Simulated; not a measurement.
Base system: InP in the zinc blende structure (space group F-43m, No. 216).

```
CELL_PARAMETERS angstrom
      0.00000     2.95351     2.95351
      2.95351     0.00000     2.95351
      2.95351     2.95351     0.00000
ATOMIC_POSITIONS crystal
  P  0.75000 0.75000 0.75000
  In 0.00000 0.00000 0.00000
```

The other end (x = 1) is AlP in the zinc blende structure (space group F-43m, No. 216): 20.56 Å³/atom, gap 1.93 eV.

The values are results of plane-wave PAW DFT at the r2SCAN level (unnamed code 500 eV), without spin-orbit coupling, not measurements.

Al replaces a fraction x of In; each row is one arrangement (x, atoms in the cell, starting space group or random), fully relaxed.

One change was made to it. Results:

| quantity | base | after |
|---|---|---|
| mixing energy | – | +18 meV/atom |
| valence-band top at Γ (three highest levels, from the VBM) | 0.00, 0.00, 0.00 eV | 0.00, -0.16, -0.20 eV |
| mean first-shell distances | – | In–P 2.509 Å (end compound 2.558 Å), Al–P 2.389 Å (end compound 2.372 Å) |

Which of these changes matches the shifts?
(A) x(Al) = 0.75, 8 atoms, Amm2
(B) x(Al) = 0.25, 8 atoms, I-42m
(C) x(Al) = 0.25, 8 atoms, Cm

A, x(Al) = 0.75, 8 atoms, Amm2. For comparison, the mixing energy in the other runs: x(Al) = 0.25, 8 atoms, Cm gives +12 meV/atom; x(Al) = 0.25, 8 atoms, I-42m gives +3 meV/atom.

These are small ordered cells, not random alloys; other orderings at the same x differ. Gaps are read on the SCF mesh and a high-symmetry path. Stability against distortions was not tested.
